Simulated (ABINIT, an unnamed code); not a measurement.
An unnamed-code input for a self-consistent single point of BiO₂ (P4_2/mnm, 6 atoms in the cell) (DFT, LDA (PW92), plane waves, PAW files made with PBE):

Unnamed-code input:
```yaml
crystal:
  lattice:
    - [4.986003, 0.000000, 0.000000]
    - [0.000000, 4.986003, 0.000000]
    - [0.000000, 0.000000, 3.445655]
  atoms:
    - { symbol: Bi, position: [0.500000, 0.500000, 0.000000] }
    - { symbol: Bi, position: [0.000000, 0.000000, 0.500000] }
    - { symbol: O, position: [0.692060, 0.307940, 0.500000] }
    - { symbol: O, position: [0.307940, 0.692060, 0.500000] }
    - { symbol: O, position: [0.192060, 0.192060, 0.000000] }
    - { symbol: O, position: [0.807940, 0.807940, 0.000000] }
kpoints:
  mp_grid:
    grid: [6, 6, 9]
hamiltonian:
  xc: lda
  pseudopotentials:
    paw: { folder: ./paw }
    kind: paw
scf:
  occupations:
    method: gaussian
    width: 0.05
output:
  forces: true
  eigenvalues: true
  stress: true
```

**Question.** Translate this input to ABINIT.

**Answer.** This is the input that was run; spellings and numerical settings could be chosen otherwise.

```
# BiO2, PseudoDojo nc-sr-04 LDA standard
pp_dirpath "./"
pseudos "Bi.upf, O.upf"
acell 3*1.0 Angstrom
rprim
         4.9860030000    0.0000000000    0.0000000000
         0.0000000000    4.9860030000    0.0000000000
         0.0000000000    0.0000000000    3.4456550000
natom 6
ntypat 2
znucl 83 8
typat 1 1 2 2 2 2
xred
         0.5000000000    0.5000000000    0.0000000000
         0.0000000000    0.0000000000    0.5000000000
         0.6920600000    0.3079400000    0.5000000000
         0.3079400000    0.6920600000    0.5000000000
         0.1920600000    0.1920600000    0.0000000000
         0.8079400000    0.8079400000    0.0000000000
ecut 42
occopt 7
tsmear 0.00183747
nband 35
kptopt 1
ngkpt 6 6 9
nshiftk 1
shiftk 0 0 0
nstep 80
tolvrs 1.0e-10
prtwf 0
prtden 0
prtvol 1
enunit 2
```

Basis, cutoffs, solver keys and any potentials are the target program's own. This input uses DFT, LDA (PW92), plane waves, norm-conserving pseudopotentials (PseudoDojo nc-sr-04 LDA standard). LDA parametrisations can differ slightly between programs.

The starting cell comes from a database of computed structures (which also holds hypothetical and non-ambient phases and stackings), without a prior relaxation at this level. Its lattice was rescaled by a random factor within 2.5 % of one.
